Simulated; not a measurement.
## PtAl (Pm-3m): band-structure transport figures

Given:

```xyz
2
Lattice="3.0605 0.0000 0.0000 0.0000 3.0605 0.0000 0.0000 0.0000 3.0605" Properties=species:S:1:pos:R:3 pbc="T T T"
Al     0.0000     0.0000     0.0000
Pt     1.5302     1.5302     1.5302
```

All values below come from PBEsol with spin-orbit coupling, rigid bands (plane waves, PAW). Condition of this run: spin-orbit coupling switched on. Cell: cell and atoms relaxed with PBEsol.

```
Quantity                                                           Value
------------------------------------  ----------------------------------
density of states at the Fermi level  0.683 states/(eV·cell), both spins
bare Sommerfeld coefficient                    0.80 mJ/(mol of atoms·K²)
Drude plasma energy                                               7.6 eV
root-mean-square Fermi velocity                                9.7e5 m/s
resistivity times τ                                     8.4 ×10⁻²² Ω·m·s
```

A metal at this level (no band gap); rigid bands, thermally averaged at 300 K, both spins. τ is one relaxation time for all states.

PtAl (Pm-3m) is not the form stable at room temperature and pressure; it is a metastable, high-pressure, high- or low-temperature or hypothetical form.
